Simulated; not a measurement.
# Response to strain in AlAs

Start from AlAs in the zinc blende structure (space group F-43m, No. 216).

```
AlAs
1.0
    0.00000     2.83898     2.83898
    2.83898     0.00000     2.83898
    2.83898     2.83898     0.00000
As Al
1 1
Direct
  0.75000   0.75000   0.75000
  0.00000   0.00000   0.00000
```

Cartesian axes are those of the cell as printed.

Strains are applied to the cell and any free atomic positions relax; under biaxial strain the out-of-plane vector relaxes too.

Method: r2SCAN (PAW; 500 eV plane waves; scalar-relativistic without spin-orbit coupling).

```tsv
case	gap character	smallest direct gap	band gap
base	–	2.63 eV	1.82 eV
biaxial strain −3.06 %, plane normal [001], relaxed out of plane	indirect, Γ → X	2.78 eV	1.55 eV
biaxial strain +0.74 %, plane normal [001], relaxed out of plane	indirect, Γ → M	2.52 eV	1.73 eV
biaxial strain +2.42 %, plane normal [110], relaxed out of plane	indirect, Γ → T	2.10 eV	1.65 eV
tensor shear ε_xy = −2.71 %	indirect, Γ → X	[?]	[?]
tensor shear ε_yz = −0.86 %	indirect, Γ → X	2.54 eV	1.72 eV
```

Task: What belongs in the blanks?

Result: 
- tensor shear ε_xy = −2.71 %, smallest direct gap: 2.27 eV
- tensor shear ε_xy = −2.71 %, band gap: 1.41 eV

A biaxial case was relaxed in a doubled cell and then solved in the primitive one. Stability against distortions was not tested. Labels are those of the standard path for the cell's own space group.
